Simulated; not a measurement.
**AgI (Fm-3m, No. 225, 2 atoms in the cell; start mp-22919; another space group than a measured phase of this formula)**

Computed with PBE0 form with 10 % exact exchange (PAW).

Numerical settings: plane-wave cutoff 460 eV, 8×8×8 k mesh, Fermi–Dirac smearing 0.01 eV, no spin polarisation, scalar-relativistic PAW data made under PBE.

Cell (relaxed with PBEsol):

```cif
data_AgI
_chemical_formula_sum 'Ag1 I1'
_space_group_name_H-M_alt 'P 1'
_space_group_IT_number 1
_cell_length_a 4.23220
_cell_length_b 4.23220
_cell_length_c 4.23220
_cell_angle_alpha 60.000
_cell_angle_beta 60.000
_cell_angle_gamma 60.000
loop_
_space_group_symop_operation_xyz
  'x, y, z'
loop_
_atom_site_label
_atom_site_type_symbol
_atom_site_fract_x
_atom_site_fract_y
_atom_site_fract_z
_atom_site_occupancy
Ag1 Ag 0.00000 0.00000 0.00000 1
I1 I 0.50000 0.50000 0.50000 1
```

```yaml
band_gap: 1.18 eV (on the SCF k mesh)
smallest_direct_gap_on_the_k_points_sampled: 3.30 eV
```

Note: cell and atoms aren't relaxed at this level (pressure 3.7 GPa).

Spin–orbit coupling is not included; with these elements it can move the gap by several tenths of an eV or more.

Static lattice: no zero-point or thermal effects.

It cost roughly 3 core-minutes of CPU time.

A start named mp-… is a Materials Project structure, which need not be a measured phase.
